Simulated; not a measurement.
A computed series for CoSi2: element substitutions

The parent structure is CoSi2 (space group Fm-3m, No. 225; a = 5.3149 Å; non-magnetic).

Each row replaces one element on all its sites; cell and atoms are relaxed.

The values are results of r2SCAN/PAW, without spin-orbit coupling, not measurements.

```
variant  shortest interatomic distance     density
-------  -----------------------------  ----------
base                           2.301 Å  5.09 g/cm³
Co → Tl                        2.872 Å  5.93 g/cm³
Co → Hg                        2.746 Å  6.69 g/cm³
Si → C                         1.974 Å  5.82 g/cm³
Co → Ni                        2.333 Å  4.88 g/cm³
```

No symmetry-breaking start was tried, so stability is untested. As relaxed here, TlSi2, HgSi2 and CoC2 are hypothetical phases, not in the database extracts checked. Seeded moments were not kept for the base, Si → C and Co → Ni. The final runs are not spin-polarised. An odd electron count without spin: TlSi2, CoSi2 and CoC2.
